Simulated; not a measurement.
MoTe2, alloy series

The parent structure is MoTe2 in the 2H-MoS2 type structure (space group P6_3/mmc, No. 194; a = 3.542 Å, c = 14.182 Å; layered, stacked along the Cartesian z axis).

The other end (x = 1) is MoS2 (space group P6_3/mmc, No. 194; layered, stacked along the Cartesian z axis): 18.08 Å³/atom, gap 1.01 eV.

S replaces a fraction x of Te; each row is one arrangement (x, atoms in the cell, starting space group or random), fully relaxed.

Method: r2SCAN+rVV10, without spin-orbit coupling, earlier PAW set.

```json
[
 {"S fraction x": "0", "volume per atom (Å³/atom)": "25.680"},
 {"S fraction x": "0.125 (P3m1, 12 atoms)", "volume per atom (Å³/atom)": "24.592"},
 {"S fraction x": "0.75 (P-3m1, 12 atoms)", "volume per atom (Å³/atom)": "19.807"},
 {"S fraction x": "0.875 (P3m1, 12 atoms)", "volume per atom (Å³/atom)": "?"},
 {"S fraction x": "1", "volume per atom (Å³/atom)": "18.075"}
]
```

Q: Fit V(x) = (1 − x) V(0) + x V(1) − b x(1 − x) with the ends held (b = 0 is Vegard's rule) to the rows shown and predict the withheld row.

A: Least squares on the printed values gives b = 0.99 Å³/atom, against 19.026 Å³/atom from the straight line alone (largest residual 0.029 Å³/atom); this predicts 18.917 Å³/atom, and the run gives 18.888 Å³/atom, 0.029 lower.

Each cell is one ordered arrangement of few atoms, which overstates ordering effects compared with a random alloy. With Te present, leaving out spin-orbit coupling can change the band edges. Whether these cells are dynamically stable was not tested. The final runs are not spin-polarised.
